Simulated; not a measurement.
**Short convergence ladders for Fe3Si (I4mm, 4 atoms in the cell)**

```yaml
crystal:
  lattice:
    - [0.00000, 2.79963, 2.79963]
    - [2.79963, 0.00000, 2.79963]
    - [2.79963, 2.79963, 0.00000]
  atoms:
    - { symbol: Fe, position: [0.75000, 0.75000, 0.75000], spin: 4.0 }
    - { symbol: Fe, position: [0.25000, 0.25000, 0.25000], spin: 4.0 }
    - { symbol: Fe, position: [0.50893, 0.50893, 0.49107], spin: 4.0 }
    - { symbol: Si, position: [0.00000, 0.00000, 0.00000] }
```
(The spins are starting values, not results.)

Base method: PBEsol, default PAW files made with PBE (plane waves).

Base settings: basis.ecutwfc = 420 eV; kpoints.mp_grid.grid = 8 8 8; hamiltonian.xc = pbesol; hamiltonian.pseudopotentials = {kind: paw} (the program's default PAW files); magnetization.spin_polarized = true; scf.occupations.method = gaussian; scf.occupations.width = 0.1 eV.

The count of work is k-points × plane waves × bands × iterations; it is no time. Core times come from one kind of shared machine, to one figure; runs under 30 s give none.

**The k-point mesh at a smearing width of 0.02 eV**

In this ladder: scf.occupations.width = 0.02 eV.

Only quantities that move along the ladder and can be compared are tabulated.

| kpoints.mp_grid.grid | free energy less the last step's (meV/atom) | pressure (GPa) | largest difference of a force vector from the last step's (eV/Å) | net moment (μB/atom) | count of work / last |
|---|---|---|---|---|---|
| 4 4 4 | -4.29 | -10.77 | 0.016 | 1.070 | 0.012 |
| 6 6 6 | -0.68 | -8.15 | 0.009 | 1.245 | 0.040 |
| 9 9 9 | 0.81 | -7.99 | 0.003 | 1.252 | 0.071 |
| 13 13 13 | 0.09 | -8.02 | 0.000 | 1.250 | 0.17 |
| 16 16 16 | 0.00 | -7.91 | 0.001 | 1.258 | 0.33 |
| 24 24 24 | 0.00 | -7.98 | 0.000 | 1.254 | 1.0 |

Coarsest kpoints.mp_grid.grid that holds the pressure within 1 GPa of the last step, with all finer ones: 6 6 6, at 0.040 of the last step's count of work; the step before is off by 2.8 GPa.

Coarsest kpoints.mp_grid.grid that holds the net moment within 0.01 μB/atom of the last step, with all finer ones: 6 6 6, at 0.040 of the last step's count of work; the step before is off by 0.18 μB/atom.

Coarsest kpoints.mp_grid.grid that holds the forces within 0.005 eV/Å of the last step, with all finer ones: 9 9 9, at 0.071 of the last step's count of work; the step before is off by 0.009 eV/Å.

**The width of Fermi-Dirac smearing**

In this ladder: kpoints.mp_grid.grid = 13 13 13; scf.occupations.method = fermi_dirac.

Only quantities that move along the ladder and can be compared are tabulated; pressure and forces are left out.

The net moment shrinks as the width grows and is gone at 1 eV, so the energy differences between rows include this loss of magnetism.

```csv
scf.occupations.width,free energy less the last step's (meV/atom),energy extrapolated to zero width less the last step's (meV/atom),net moment (μB/atom),core time / last (rough)
1 eV,-1862.68,-152.72,0.000,1
0.5 eV,-428.97,71.57,0.559,1
0.3 eV,-123.52,15.41,1.060,0.9
0.1 eV,0.00,0.00,1.206,1
```

Widest scf.occupations.width that holds the net moment within 0.05 μB/atom: not settled: the last two steps still differ by 0.15 μB/atom, over half the tolerance, so the ladder does not show it.

Widest scf.occupations.width that holds the energy extrapolated to zero width within 2 meV/atom: not settled: the last two steps still differ by 15 meV/atom, over half the tolerance, so the ladder does not show it.

Widest scf.occupations.width that holds the free energy within 5 meV/atom: not settled: the last two steps still differ by 120 meV/atom, over half the tolerance, so the ladder does not show it.

On the base run: the starting cell comes from a database of computed structures (which also holds hypothetical and non-ambient phases and stackings), without a prior relaxation at this level. Its lattice was rescaled by up to half a per cent. One atom was moved a little off its site on purpose. The magnetic order is the one reached from the typed start; others were not searched systematically. In the base run, with a pressure of about -8 GPa the cell is away from its equilibrium volume at this level. The program's pressure includes its estimate of the finite-basis (Pulay) stress.

Left out of this page: 2 runs of the series outside the window shown, repeating another row's setting, or not comparable.

Keys are those of the program.
